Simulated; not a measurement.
For ZrGe (model structure, started from the FeB type, Pnma, No. 62, 8 atoms in the cell), PBE (plane waves, PAW) gives:

equilibrium volume per atom: 19.00 Å³/atom
formation enthalpy: -0.816 eV/atom

Q: What does PBE-D3(BJ) (PAW) give for the same quantities?

A: 
- equilibrium volume per atom: 18.35 Å³/atom (falls by 3.4 %)
- formation enthalpy: -0.901 eV/atom (moves by -0.085 eV/atom)

Changes are worked out from the printed values.

Unless a cell is named, each level is at its own relaxed cell (PBE 19.00, PBE-D3(BJ) 18.35 Å³/atom).

Caveats: the relaxation could not lower the start's symmetry, so the cell can be a saddle point above a distorted one (PBE-D3(BJ)). The program's density-functional and Hartree–Fock values are scalar-relativistic unless marked +SOC, with PAW data made under PBE.

The model structure was made by putting Zr and Ge into the FeB prototype. Under PBE-D3(BJ) it relaxes to the same cell as the Materials Project structure mp-1025513.
